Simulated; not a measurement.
A 63-atom cell of Er on the Si site + C vacancy in 3C silicon carbide, charge +1, off equilibrium (a step of a relaxation). Method: PBE, PAW (plane waves to 420 eV). 2×2×2 shifted k-points, spin-polarised from a moment of 3 μB. The relaxation began from the geometry relaxed at the charge before, with small random moves.

```
63
Lattice="8.760 0.000 0.000 0.000 0.000 -8.760 0.000 8.760 0.000" Properties=species:S:1:pos:R:3 pbc="T T T"
Er     0.173    -0.199    -0.215
Si    -0.018     2.220    -2.179
Si     2.197     2.223     0.042
Si     2.326     0.005    -2.267
C      1.104     3.292    -1.093
C      1.074     1.095    -3.251
C      3.301     1.099    -1.075
C      3.296     3.280    -3.276
Si     0.001     4.376     0.009
Si    -0.049     6.453    -2.302
Si     2.300     6.490     0.014
Si     2.185     4.351    -2.189
C      1.138     5.447    -3.297
C      3.330     5.444    -1.120
C      3.308     7.646    -3.297
Si     0.011     0.008    -4.401
Si     0.004     2.192    -6.545
Si     2.208     2.196    -4.365
Si     2.178     0.028    -6.534
C      1.098     3.298    -5.460
C      1.191     1.184    -7.553
C      3.305     1.101    -5.440
C      3.297     3.301    -7.663
Si    -0.007     4.373    -4.386
Si    -0.032     6.571    -6.542
Si     2.205     6.567    -4.388
Si     2.210     4.383    -6.555
C      1.092     7.681    -5.473
C      1.077     5.501    -7.670
C      3.299     5.478    -5.470
C      3.297     7.682    -7.644
Si     4.418     0.016     0.031
Si     4.383     2.193    -2.182
Si     6.581     2.200     0.019
Si     6.548     0.037    -2.180
C      5.461     3.301    -1.082
C      5.462     1.103    -3.293
C      7.560     1.222    -1.178
C      7.662     3.315    -3.297
Si     4.396     4.377     0.017
Si     4.413     6.549    -2.181
Si     6.558     6.572     0.042
Si     6.558     4.374    -2.195
C      5.488     7.674    -1.084
C      5.482     5.477    -3.286
C      7.665     5.494    -1.063
C      7.676     7.677    -3.269
Si     4.394     0.011    -4.382
Si     4.381     2.199    -6.555
Si     6.567     2.200    -4.372
Si     6.564     0.024    -6.548
C      5.479     3.291    -5.466
C      5.475     1.109    -7.649
C      7.663     1.105    -5.462
C      7.655     3.293    -7.655
Si     4.385     4.378    -4.375
Si     4.387     6.574    -6.564
Si     6.568     6.571    -4.380
Si     6.574     4.390    -6.559
C      5.468     7.672    -5.453
C      5.460     5.465    -7.654
C      7.679     5.477    -5.457
C      7.568     7.570    -7.560
```

Which atoms (counted from 1) feel the largest forces, and how much energy is released by the end of this relaxation?


```tsv
atom	Fx	Fy	Fz	size (eV/Å)
Er1	0.84	-0.40	-0.49	1.05
Si4	-0.71	0.69	0.21	1.01
C63	-0.31	0.45	0.54	0.77
C6	0.43	-0.51	0.01	0.66
```
Relaxation lowers the energy by 0.18 eV.
